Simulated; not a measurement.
A computed series for AlN: pressure series

Consider AlN in the rock salt structure (space group Fm-3m, No. 225; a = 4.0706 Å; a model cell, its experimental status unchecked).

Cell and atoms are relaxed at each pressure.

Calculations: PBE (plane waves to 420 eV, PAW, spin-orbit coupling left out).

Notes on the quantities. enthalpy: H = E + PV relative to the base's energy; hole mass: degenerate bands, along [100].

```csv
change,enthalpy,electron mass,band gap,hole mass,width of the top valence band
base,–,"0.58 mₑ along k, 0.33 mₑ across (at X)",4.44 eV,"0.32, 0.93, 0.93 mₑ (at Γ)",3.85 eV
pressure −2 GPa,-0.11 eV/atom,"0.57 mₑ along k, 0.33 mₑ across (at X)",4.36 eV,"0.32, 0.94, 0.94 mₑ (at Γ)",3.83 eV
pressure −1 GPa,-0.05 eV/atom,"0.58 mₑ along k, 0.33 mₑ across (at X)",4.40 eV,"0.32, 0.93, 0.93 mₑ (at Γ)",3.84 eV
pressure 0.3 GPa,+0.02 eV/atom,"0.58 mₑ along k, 0.33 mₑ across (at X)",4.45 eV,"0.32, 0.93, 0.93 mₑ (at Γ)",3.86 eV
pressure 0.7 GPa,+0.04 eV/atom,"0.58 mₑ along k, 0.33 mₑ across (at X)",4.46 eV,"0.32, 0.93, 0.93 mₑ (at Γ)",3.86 eV
pressure 1.5 GPa,+0.08 eV/atom,"0.58 mₑ along k, 0.33 mₑ across (at X)",4.49 eV,"0.32, 0.93, 0.93 mₑ (at Γ)",3.87 eV
pressure 3 GPa,+0.16 eV/atom,"0.58 mₑ along k, 0.33 mₑ across (at X)",4.55 eV,"0.33, 0.93, 0.93 mₑ (at Γ)",3.88 eV
pressure 5 GPa,+0.26 eV/atom,"0.58 mₑ along k, 0.34 mₑ across (at X)",4.62 eV,"0.33, 0.92, 0.92 mₑ (at Γ)",3.90 eV
pressure 7.5 GPa,+0.39 eV/atom,"0.58 mₑ along k, 0.34 mₑ across (at X)",4.71 eV,"0.33, 0.92, 0.92 mₑ (at Γ)",3.93 eV
pressure 10 GPa,+0.52 eV/atom,"0.58 mₑ along k, 0.34 mₑ across (at X)",4.79 eV,"0.34, 0.91, 0.91 mₑ (at Γ)",3.95 eV
```

Load acts through the strain it causes; cell and atoms are relaxed under it. Effective masses come from finite differences of ±0.01 Å⁻¹. Along k means along the line from Γ to the band edge. No phonon test of stability was made. Competing high-pressure phases were not computed. The base started in P3_121 and relaxed to Fm-3m at this level. This is not the structure that AlN has at room temperature and ambient pressure.

The program is a quantum-chemistry and plane-wave code.
